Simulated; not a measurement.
# Smallest direct gap on the k points sampled of ZnS (P6₃mc, No. 186, 12 atoms in the cell; start COD 9013162; 6H polytype) at several levels of theory

No measured value is used here.

```json
[
 {"level (code)": "PBE", "value (eV)": "[?]"},
 {"level (code)": "PBEsol", "value (eV)": "[?]"},
 {"level (code)": "r²SCAN", "value (eV)": "2.72"},
 {"level (code)": "HSE06", "value (eV)": "3.39"},
 {"level (code)": "PBE0", "value (eV)": "4.05"},
 {"level (code)": "r²SCAN0", "value (eV)": "4.40"}
]
```

Problem. Some entries are withheld; supply them.

Solution. 
- PBE, value (eV): 2.16
- PBEsol, value (eV): 2.02

Computed values are for a static lattice.  Values are at the measured cell. Cutoffs and k meshes differ between the levels. The program's density-functional and Hartree–Fock values are scalar-relativistic unless marked +SOC, with PAW data made under PBE.
